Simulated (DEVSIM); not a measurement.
Structure: Co/Ta2O5/p-Ge capacitor, at 300 K.

Layer 1 from the left is Ta2O5, thickness (nm) 18.0. Layer 2 from the left is Ge, thickness (nm) 11000, Na (cm⁻³) 2.7e15.

Metal gate on the left, work function 5 eV. Fixed charge at the semiconductor interface 1.2e11 cm⁻² (in units of +e); no interface traps.

Constants are typed, rounded textbook-type inputs, not results; the design itself was drawn at random and stands for no fabricated device. Values at 300 K.

Ta2O5: gap (eV) 4.4, affinity (eV) 3.3, permittivity 24. Ge: gap (eV) 0.664, affinity (eV) 4, permittivity 16, Nc (cm⁻³) 1.04e19, Nv (cm⁻³) 6e18.

DEVSIM, 1D Poisson equation in equilibrium, Boltzmann statistics, complete ionisation; no quantum confinement or tunnelling. Metal contacts follow the ideal Schottky-Mott rule: no Fermi-level pinning, no interface dipoles.

### Question
What does the simulation give for the minimum of the low-frequency capacitance, the flat-band voltage, the threshold voltage (band bending 2φF)?

### Answer
minimum of the low-frequency capacitance 0.0459 μF/cm²; flat-band voltage 0.52 V; threshold voltage (band bending 2φF) 0.79 V.
